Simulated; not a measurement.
Start from LaOF (space group R-3m, No. 166; a = 4.013 Å, c = 20.068 Å (hexagonal axes)). Axes: x lies along a and z along c of the hexagonal cell.

Modification: biaxial strain −4.01 %, plane normal [001], relaxed out of plane (Cartesian); in-plane vectors clamped, the third vector and the atoms free.

Levels (PAW): PBEsol (420 eV, spin-orbit coupling left out); r2SCAN (500 eV, spin-orbit coupling left out); HSE06 (420 eV, spin-orbit coupling left out).

One geometry, relaxed with PBEsol, under each level:

```json
[
 {"level": "PBEsol", "band gap": "4.30 eV", "lowest conduction level above the VBM at special points": "S₀ 4.30 eV; S₂ 4.30 eV; H₀ 4.31 eV; H₂ 4.31 eV", "pressure": "64.6 kbar"},
 {"level": "r2SCAN", "band gap": "(withheld)", "lowest conduction level above the VBM at special points": "(withheld)", "pressure": "(withheld)"},
 {"level": "HSE06", "band gap": "6.01 eV", "lowest conduction level above the VBM at special points": "S₀ 6.01 eV; S₂ 6.01 eV; H₀ 6.02 eV; Γ 6.74 eV", "pressure": "–"}
]
```

### Question
Give the withheld r2SCAN results.

### Answer

- r2SCAN, band gap: 4.82 eV
- r2SCAN, lowest conduction level above the VBM at special points: S₀ 4.82 eV; S₂ 4.82 eV; H₀ 4.83 eV; H₂ 4.83 eV
- r2SCAN, pressure: 104.7 kbar

Single points use the geometry relaxed with PBEsol. Their cutoffs differ, which shifts pressures a little. The hybrid gap comes from the SCF mesh plus the semilocal run's edge points and a few special points and is an upper bound. No phonon test of stability was made.
